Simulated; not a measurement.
An input (PBE, PAW, cutoff 420 eV, scalar-relativistic without spin-orbit coupling):

Input:
```yaml
crystal:
  lattice:
    - [2.720896417, 0, 0]
    - [-1.3604482085, 2.4044545083, 0]
    - [0, 0, 4.4809300111]
  atoms:
    - { symbol: Re, position: [0.6666666667, 0.3333333333, 0.75] }
    - { symbol: Re, position: [0.3333333333, 0.6666666667, 0.25] }
basis: { ecutwfc: 420, ecutrho_ratio: 4, xc_grid: 2, fft_grid_basis: typed }
kpoints: { mp_grid: { grid: [24, 24, 13] } }
hamiltonian:
  xc: pbe
  dispersion: none
  pseudopotentials: { kind: paw }
scf: { occupations: { method: fermi_dirac, width: 0.1 }, convergence: { dr2_threshold: 0.0000000002 } }
relax: { f_tol: 0.005, max_steps: 50 }
output: { forces: true, stress: true }
checkpoint: { write: state.ck, write_every: 1000 }
```

Task: Which symmetry and how many k-points will the program report, and about how many plane waves at Γ?

Result: Space group Cmcm (ITA 63) with 8 operations, k-points 1099 of 7488, and 575 plane waves at Γ.

Task: And the final pressure?

Result: 7.79 GPa (compression positive).

The cells carry an imposed strain or load. Stability against distortions was not tested. All final runs are without spin polarisation. The cell was made from Re in the hcp (Mg type) structure (space group P6_3/mmc, No. 194) by this change: uniaxial strain ε_xx = −2.00 %.
